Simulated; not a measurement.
A set of cells, compared by their work function (top / bottom face where they differ).

Cell A: a sheet of composition Sc2 laid out as a (0001) plane of Sc (hcp, P6₃/mmc), 2 atoms, hexagonal cell of 3.32 Å (9.5 Å²), symmetry P-3m1, 2.4 Å thick under 16 Å of vacuum, in-plane vectors held at the crystal's; planes from bottom to top: Sc × 2; all atoms within 0.5 Å of the crystal's sites, so no reconstruction; a model cell; spin state with PBE: run without spin, k-point mesh 16×16×1.
```
CELL_PARAMETERS angstrom
      3.31781     0.00000     0.00000
      1.65890     2.87330     0.00000
      0.00000     0.00000    18.55044
ATOMIC_POSITIONS crystal
  Sc 0.66667 0.66667 0.43600
  Sc 0.00000 0.00000 0.56400
```

Cell B: a slab of Sc (hcp, P6₃/mmc) cut along (0001), 4 atoms, hexagonal cell of 3.32 Å (9.5 Å²), symmetry P-3m1, 7.6 Å thick under 16 Å of vacuum, in-plane vectors held at the crystal's; planes from bottom to top: Sc × 4; all atoms within 0.5 Å of the crystal's sites, so no reconstruction; spin state with PBE: run without spin, k-point mesh 16×16×1.
```
CELL_PARAMETERS angstrom
      3.31781     0.00000     0.00000
      1.65890     2.87330     0.00000
      0.00000     0.00000    23.65131
ATOMIC_POSITIONS crystal
  Sc 0.66667 0.66667 0.33863
  Sc 0.00000 0.00000 0.44455
  Sc 0.66667 0.66667 0.55545
  Sc 0.00000 0.00000 0.66137
```

Cell C: a slab of Sc (hcp, P6₃/mmc) cut along (0001), 8 atoms, hexagonal cell of 3.32 Å (9.5 Å²), symmetry P-3m1, 18.0 Å thick under 16 Å of vacuum, in-plane vectors held at the crystal's; planes from bottom to top: Sc × 8; all atoms within 0.5 Å of the crystal's sites, so no reconstruction; spin state with PBE: run without spin, k-point mesh 16×16×1.
```yaml
crystal:
  lattice:
    - [3.31781, 0.00000, 0.00000]
    - [1.65890, 2.87330, 0.00000]
    - [0.00000, 0.00000, 33.85305]
  atoms:
    - { symbol: Sc, position: [0.66667, 0.66667, 0.23407] }
    - { symbol: Sc, position: [0.00000, 0.00000, 0.30808] }
    - { symbol: Sc, position: [0.66667, 0.66667, 0.38512] }
    - { symbol: Sc, position: [0.00000, 0.00000, 0.46173] }
    - { symbol: Sc, position: [0.66667, 0.66667, 0.53827] }
    - { symbol: Sc, position: [0.00000, 0.00000, 0.61488] }
    - { symbol: Sc, position: [0.66667, 0.66667, 0.69192] }
    - { symbol: Sc, position: [0.00000, 0.00000, 0.76593] }
```

Computed with an electronic-structure code (plane waves, PAW), its PAW set soft_1, cutoff 420 eV, 500 eV for r2SCAN. The structures are at rest with PBE, within the held lattices; other levels are single points on them. Neutral cells; Fermi-Dirac smearing of at most 0.10 eV in the solids, energies taken to zero width. The lattices are those relaxed with PBE or held as stated, so at other levels the solids can be strained, which adds to the spread. No structure search was made; lower ones may exist. No correction for cell size. A dispersion term ran beside these levels; it doesn't touch the electrons. Vacuum level less Fermi level; the slabs are metallic.

Give the work function (top / bottom face where they differ) (eV) at the level PBE, cell by cell.


```csv
cell,PBE
A,3.48
B,3.58
C,3.58
```

With PBE the top face's value is lowest for A and highest for B and C.

How do the other levels compare?


```csv
cell,r2SCAN
A,3.57
B,3.65
C,3.66
```

With r2SCAN the top face's value is lowest for A and highest for C.

The program is a quantum-chemistry and plane-wave code.
